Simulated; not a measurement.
Consider a 16-atom cell of Sn(Se,S) started in the rock salt structure, site fractions Se 0.250, S 0.750, short-range order -0.11 among the nearest mixed sites of the first mixed sublattice (0 is random, a negative value favours unlike neighbours), space group Cmmm at the end, an ordered arrangement that its symmetry holds. Its start:

```yaml
crystal:
  lattice:
    - [0.00000, 5.90478, 5.90478]
    - [5.90468, -0.00017, 5.90494]
    - [5.90468, 5.90494, -0.00017]
  atoms:
    - { symbol: Sn, position: [0.99292, 0.00000, 0.00000] }
    - { symbol: Sn, position: [0.99650, 0.00350, 0.50350] }
    - { symbol: Sn, position: [0.99650, 0.50350, 0.00350] }
    - { symbol: Sn, position: [0.99292, 0.50000, 0.50000] }
    - { symbol: Sn, position: [0.50708, 0.00000, 0.00000] }
    - { symbol: Sn, position: [0.50350, 0.99650, 0.49650] }
    - { symbol: Sn, position: [0.50350, 0.49650, 0.99650] }
    - { symbol: Sn, position: [0.50708, 0.50000, 0.50000] }
    - { symbol: S, position: [0.25000, 0.25000, 0.25000] }
    - { symbol: Se, position: [0.25000, 0.25000, 0.75000] }
    - { symbol: Se, position: [0.25000, 0.75000, 0.25000] }
    - { symbol: S, position: [0.25000, 0.75000, 0.75000] }
    - { symbol: S, position: [0.75000, 0.25000, 0.25000] }
    - { symbol: S, position: [0.75000, 0.25000, 0.75000] }
    - { symbol: S, position: [0.75000, 0.75000, 0.25000] }
    - { symbol: S, position: [0.75000, 0.75000, 0.75000] }
```

Calculation: PBE (plane waves to 420 eV, PAW). Spin–orbit coupling is left out. Its k-point mesh 4×4×4, Fermi–Dirac width 0.01 eV.

Q: Predict the alloy's volume, bond lengths and smallest gap at the sampled k-points.

A: The volume per atom comes out as 25.66 Å³ and the S–Sn bonds (within 1.22 times the sum of covalent radii) comes out as 2.937 Å on average, from 2.910 to 2.950 (36). The Se–Sn bonds (within 1.22 times the sum of covalent radii) is 2.990 Å on average, from 2.989 to 2.990 (12) and the PBE gap over the mesh and a few points off it is 0.24 eV. This is only an upper bound: the band edges are inverted at Γ and swap their Sn and anion character on the way to the points off the mesh, so the gap may be much smaller or close in between.
